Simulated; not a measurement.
A structure of (CdS)6/(KF)6 rock salt (001) superlattice on CdS (CdS held in this type, which need not be the stable form) off equilibrium:

```yaml
crystal:
  lattice:
    - [3.88570, 0.00000, 0.00000]
    - [0.00000, 3.88570, 0.00000]
    - [0.00000, 0.00000, 32.51077]
  atoms:
    - { symbol: Cd, position: [0.00000, 0.00000, 0.00000] }
    - { symbol: S, position: [0.50000, 0.50000, 0.00000] }
    - { symbol: Cd, position: [0.50000, 0.50000, 0.08451] }
    - { symbol: S, position: [0.00000, 0.00000, 0.08451] }
    - { symbol: Cd, position: [0.00000, 0.00000, 0.16901] }
    - { symbol: S, position: [0.50000, 0.50000, 0.16901] }
    - { symbol: Cd, position: [0.50000, 0.50000, 0.25352] }
    - { symbol: S, position: [0.00000, 0.00000, 0.25352] }
    - { symbol: Cd, position: [0.00000, 0.00000, 0.33803] }
    - { symbol: S, position: [0.50000, 0.50000, 0.33803] }
    - { symbol: Cd, position: [0.50000, 0.50000, 0.42253] }
    - { symbol: S, position: [0.00000, 0.00000, 0.42253] }
    - { symbol: K, position: [0.00000, 0.00000, 0.50587] }
    - { symbol: F, position: [0.50000, 0.50000, 0.50587] }
    - { symbol: K, position: [0.50000, 0.50000, 0.58803] }
    - { symbol: F, position: [0.00000, 0.00000, 0.58803] }
    - { symbol: K, position: [0.00000, 0.00000, 0.67019] }
    - { symbol: F, position: [0.50000, 0.50000, 0.67019] }
    - { symbol: K, position: [0.50000, 0.50000, 0.75235] }
    - { symbol: F, position: [0.00000, 0.00000, 0.75235] }
    - { symbol: K, position: [0.00000, 0.00000, 0.83451] }
    - { symbol: F, position: [0.50000, 0.50000, 0.83451] }
    - { symbol: K, position: [0.50000, 0.50000, 0.91667] }
    - { symbol: F, position: [0.00000, 0.00000, 0.91667] }
```

Computed with PBE (plane waves to 420 eV, PAW). Spin–orbit coupling is left out. Its k-point mesh 8×8×1, Fermi–Dirac width 0.01 eV.

### Question
What forces act on the atoms (eV/Å, in the order given), and what is the pressure?

### Answer
```
atom     Fx     Fy      Fz
----  -----  -----  ------
Cd1   0.000  0.000   0.022
S2    0.000  0.000   1.179
Cd3   0.000  0.000  -0.132
S4    0.000  0.000  -0.057
Cd5   0.000  0.000   0.015
S6    0.000  0.000   0.011
Cd7   0.000  0.000  -0.015
S8    0.000  0.000  -0.011
Cd9   0.000  0.000   0.132
S10   0.000  0.000   0.057
Cd11  0.000  0.000  -0.022
S12   0.000  0.000  -1.179
K13   0.000  0.000   1.249
F14   0.000  0.000  -0.311
K15   0.000  0.000   0.008
F16   0.000  0.000   0.037
K17   0.000  0.000  -0.001
F18   0.000  0.000  -0.003
K19   0.000  0.000   0.001
F20   0.000  0.000   0.003
K21   0.000  0.000  -0.008
F22   0.000  0.000  -0.037
K23   0.000  0.000  -1.249
F24   0.000  0.000   0.311
```

Pressure: 0.13 GPa.
